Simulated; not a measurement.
Some atoms of an NVE trajectory of MoSe2 (2H layers), cell Mo32Se64, begun in the crystal structure [in the run: it stayed crystalline; mean temperature 861 K (target 880 K); density 6.74 g/cm³, volume +3 % from the start crystal's; mean pressure -0.8 GPa against a target of 0]; time step 3.0 fs, velocity Verlet. Method: PBE + D3(BJ), large-core Se (plane waves, PAW). On the run's last frame a denser k-mesh moved the forces by 0.027 eV/Å rms, the static pressure by -0.36 GPa and the free energy by -17 meV/atom, which is about how far such values are converged.

```csv
atom,mass (u),x y z (Å),v (Å/fs),F (eV/Å)
Se27,78.971,3.20912 1.78104 8.21370,-0.003625 0.001615 0.001206,-0.3501 0.6965 -0.3693
Se39,78.971,3.34502 7.49477 8.28608,-0.002176 0.001918 0.000066,-0.9819 -0.6627 -0.9907
Mo48,95.950,5.11028 10.48909 3.09933,0.003550 0.002644 0.000453,-1.5476 -0.9235 1.3508
Se52,78.971,8.20109 0.89936 1.45296,-0.004313 -0.002537 0.001110,-0.0763 -0.1029 0.6300
Se63,78.971,6.49444 7.69400 8.05400,0.001296 0.001842 0.003600,1.8658 -0.3202 -0.7922
Se80,78.971,9.80320 3.91830 1.48510,0.001513 0.003705 0.000687,0.2582 -1.8514 -0.7428
```

### Question
Give their positions one step later.

### Answer
x' = x + vΔt + FΔt²/(2m), with 1 eV/(Å·u) = 0.0096485 Å/fs².
```json
[
 {"atom": "Se27", "x' y' z' (Å)": "3.19805 1.78626 8.21711"},
 {"atom": "Se39", "x' y' z' (Å)": "3.33796 7.50016 8.28573"},
 {"atom": "Mo48", "x' y' z' (Å)": "5.12023 10.49661 3.10130"},
 {"atom": "Se52", "x' y' z' (Å)": "8.18811 0.89170 1.45664"},
 {"atom": "Se63", "x' y' z' (Å)": "6.49936 7.69935 8.06436"},
 {"atom": "Se80", "x' y' z' (Å)": "9.80788 3.92840 1.48675"}
]
```
